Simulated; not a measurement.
Results of PBE (plane waves, PAW) for Y2C (R-3m, No. 166).

Settings: plane-wave cutoff 520 eV, scalar-relativistic PAW data made under PBE.

Computed at the level's own relaxed cell.

Task: Predict the equilibrium lattice constant a and c axis length.

Result: 
* **equilibrium lattice constant a**: 3.607 Å
* **c axis length**: 18.419 Å

Note: the cell has widely spaced layers and the level no dispersion term, so their spacing and the moduli can rest on weak binding.

Computed values are for the static lattice.

The result took about 3 core-minutes (a rough figure).
